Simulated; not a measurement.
**Evanescent states of AgBr (Fm-3m, rock salt, 2 atoms a cell, 24.2 Å³ an atom) along the normal of (110)**

Level of theory: r2SCAN (plane waves, PAW).

The gap is the functional's own. No spin-orbit coupling. Mid-gap values are those at the computed energy nearest the middle.

Energies count from the valence-band top; κ is the least over a 8×6 mesh across the current.

```json
[
 {"E (eV)": "0.04", "κ (1/Å)": "0.057", "where": "off Γ"},
 {"E (eV)": "0.12", "κ (1/Å)": "0.098", "where": "off Γ"},
 {"E (eV)": "0.20", "κ (1/Å)": "0.124", "where": "off Γ"},
 {"E (eV)": "0.28", "κ (1/Å)": "0.145", "where": "off Γ"},
 {"E (eV)": "0.36", "κ (1/Å)": "[?]", "where": "off Γ"},
 {"E (eV)": "0.44", "κ (1/Å)": "[?]", "where": "off Γ"},
 {"E (eV)": "0.52", "κ (1/Å)": "[?]", "where": "Γ"},
 {"E (eV)": "0.60", "κ (1/Å)": "[?]", "where": "Γ"},
 {"E (eV)": "0.68", "κ (1/Å)": "[?]", "where": "Γ"},
 {"E (eV)": "0.76", "κ (1/Å)": "[?]", "where": "Γ"},
 {"E (eV)": "0.84", "κ (1/Å)": "[?]", "where": "Γ"},
 {"E (eV)": "0.92", "κ (1/Å)": "[?]", "where": "Γ"},
 {"E (eV)": "1.00", "κ (1/Å)": "0.124", "where": "Γ"},
 {"E (eV)": "1.08", "κ (1/Å)": "0.107", "where": "Γ"},
 {"E (eV)": "1.16", "κ (1/Å)": "0.085", "where": "Γ"},
 {"E (eV)": "1.24", "κ (1/Å)": "0.054", "where": "Γ"}
]
```

Question: What belongs in the gaps?

Answer: 
- 0.36, κ (1/Å): 0.162
- 0.44, κ (1/Å): 0.177
- 0.52, κ (1/Å): 0.188
- 0.60, κ (1/Å): 0.180
- 0.68, κ (1/Å): 0.172
- 0.76, κ (1/Å): 0.162
- 0.84, κ (1/Å): 0.151
- 0.92, κ (1/Å): 0.139
